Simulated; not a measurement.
For brucite Ca(OH)2 (model structure), PBE-D4 (plane waves, PAW) gives:

lattice constant a: 3.594 Å
lattice parameter c: 4.832 Å

**Question.** What does PBE0-D4 (plane waves, PAW) give for the same quantities?

**Answer.** 
- lattice constant a: 3.571 Å (shrinks by 0.6 %)
- lattice parameter c: 4.820 Å (falls by 0.2 %)

Changes are worked out from the printed values.

Unless a cell is named, each level is at its own relaxed cell (PBE-D4 10.81, PBE0-D4 10.65 Å³/atom).

The program's density-functional and Hartree–Fock values are scalar-relativistic unless marked +SOC, with PAW data made under PBE.

A model structure was made by putting elements into a prototype or built by hand; here it ended with the formula and space group of a phase in our tables.
